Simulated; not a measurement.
H on the 1x1 (0001) surface of hcp Ti, one in a 2x1 cell, started at the site 'hollow Ti-Ti-Ti'

Calculation: PBE (plane waves to 420 eV, PAW).

Model: 9-atom slab, 6.8 Å thick at the start under the adsorbate (thin: gaps and levels are the slab's own), 6x12x1 mesh, Fermi-Dirac 0.1 eV, dipole correction, 4 atoms held, the rest relaxed; start symmetry kept, larger cells not searched; no spin, no spin-orbit, no U, no dispersion correction. At the end it is bonded to 3 Ti. In PBE it is, or lies within 0.03 eV of, the lowest of the starts that converged.

- adsorption energy against ½ H2(g): -1.10 eV
- work function of the top face: 4.30 eV
- change of the work function: -0.094 eV
- change of the step from the bottom to the top vacuum level, against the clean slab: -0.077 eV
- energy released by relaxation: 0.018 eV
- height of the binding atom over the mean of the host atoms within 0.3 Å of the top one: 1.998 bohr
- nearest host atoms of the binding atom: two Ti at 1.98 Å (periodic images of one another), Ti at 1.99 Å
- largest move of a host atom: 0.05 Å
- cost: about 2.4 core-minutes (a rough figure)

A negative adsorption energy means that the adsorbate is more stable on the surface than in its reference.
